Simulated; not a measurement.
Consider Bi₂Se₃ in the Bi2Te3 type structure (space group R-3m, No. 166; a = 4.145 Å, c = 29.266 Å (hexagonal axes)).

The values are results of r2SCAN+rVV10 (PAW, without spin-orbit coupling), not measurements.

Base values:

| Quantity | Result |
|---|---|
| Hole mass | 0.38 mₑ along c, 0.24 mₑ across (at Γ) |

One thing is altered: an isotropic linear strain of +1.55 %, atoms relaxed at fixed cell.

Q: What happens to the hole mass and valley order?

A: The hole mass becomes 0.66 mₑ along c, 0.45 mₑ across (at Γ) (base: 0.38 mₑ along c, 0.24 mₑ across (at Γ)); the valley order (the lowest conduction-band minima on the path, energy above the VBM, named in the base's zone) amounts to Γ 0.68 eV; L (1/2, 0, 0) 1.42 eV; F (1/2, 0, 1/2) 1.83 eV.

Spin-orbit coupling, missing from these scalar runs, inverts the band edges at Γ in real Bi₂Se₃ (a topological insulator), so the masses and levels here describe the scalar-relativistic bands only. The levels and masses belong to the bands next to the band gap. Effective masses come from finite differences of ±0.01 Å⁻¹. No phonon test of stability was made.
